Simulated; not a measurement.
The reference is TiC in the rock salt structure (space group Fm-3m, No. 225; a = 4.3331 Å; relaxed with 0.1 eV smearing). Axes: x, y, z lie along the cube axes.

Calculations: PBE (PAW; 420 eV plane waves; no spin-orbit coupling).

The change: the cell is stretched by 5.21 % along y with no lateral relaxation, atoms relaxed at fixed cell.

Q: What does the calculation give for the stress after the change?

A: The stress (xx, yy, zz, yz, xz, xy; compression positive) amounts to (-5.7, -19.8, -5.7, 0.0, 0.0, 0.0) GPa.

Q: How does this affect the energy relative to the base?

A: The energy grows by 36 meV/atom.

The cells carry an imposed strain or load. Stability against distortions was not tested. The base started in Pnma and relaxed to Fm-3m at this level. All final runs are without spin polarisation.
